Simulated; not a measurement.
C on the N site in wurtzite AlN: one set of geometries, relaxed with PBE, evaluated (PAW, plane waves to 420 eV, 500 eV under r2SCAN) with PBE, r2SCAN.

Set-up: 192-site cell; 2×2×1 shifted k-points; start: the N site; charged states image-corrected; finite-size errors of tenths of an eV; flagged in the runs: a host whose relaxation on this sampling wasn't shown to rest.

| quantity | PBE | r2SCAN |
|---|---|---|
| host gap (eV) | 4.03 | (withheld) |
| ε(+1/0) above the VBM (eV) | 0.10 | (withheld) |
| ε(0/−1) above the VBM (eV) | 0.92 | (withheld) |
| largest moment on one atom at charge +1 (μB) | 0.64 | (withheld) |
| neutral formation energy against graphite, N2 molecule in a box (eV) | 4.80 | (withheld) |
| largest moment on one atom at charge 0 (μB) | 0.33 | (withheld) |

### Question
Given the lower rungs, what does r2SCAN give?

### Answer

- host gap (eV), r2SCAN: 4.67
- ε(+1/0) above the VBM (eV), r2SCAN: 0.22
- ε(0/−1) above the VBM (eV), r2SCAN: 1.20
- largest moment on one atom at charge +1 (μB), r2SCAN: 0.73
- neutral formation energy against graphite, N2 molecule in a box (eV), r2SCAN: 5.00
- largest moment on one atom at charge 0 (μB), r2SCAN: 0.37

The program is an electronic-structure code.
